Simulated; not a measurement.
**A computed series for PtGe: response to strain**

Start from PtGe (space group Pnma, No. 62; a = 5.8187 Å, b = 3.7571 Å, c = 6.1752 Å). Axes: x, y, z lie along a, b, c of the conventional cell.

Strains are applied to the cell and any free atomic positions relax; under biaxial strain the out-of-plane vector relaxes too; under stress the whole cell relaxes.

Level of theory: PBE (PAW, no spin-orbit coupling).

| case | volume per atom | space group |
|---|---|---|
| base | 16.87 Å³ | Pnma (No. 62) |
| biaxial strain −1.42 %, plane normal [001], relaxed out of plane | 16.66 Å³ | Pnma (No. 62) |
| biaxial strain −1.16 %, plane normal [001], relaxed out of plane | 16.70 Å³ | Pnma (No. 62) |
| biaxial strain +3.10 %, plane normal [001], relaxed out of plane | 17.35 Å³ | Pnma (No. 62) |
| uniaxial strain ε_xx = −2.02 % | 16.53 Å³ | Pnma (No. 62) |
| uniaxial strain ε_yy = +5.00 % | 17.72 Å³ | Pnma (No. 62) |
| uniaxial stress, 0.5 GPa tension along z | (withheld) | Pnma (No. 62) |
| tensor shear ε_xy = +1.82 % | 16.87 Å³ | P2_1/c (No. 14) |
| tensor shear ε_yz = +1.39 % | 16.87 Å³ | P2_1/c (No. 14) |
| tensor shear ε_xz = +0.36 % | 16.87 Å³ | P2_1/m (No. 11) |

### Question
What belongs in the blanks?

### Answer

- uniaxial stress, 0.5 GPa tension along z, volume per atom: 16.90 Å³

Without a gap, meshes like the base's 8×12×8 leave anisotropic stresses uncertain by several tenths of a GPa, and small strain energies with them. Beyond what the load breaks, stability against distortions was not tested. The final runs are not spin-polarised.
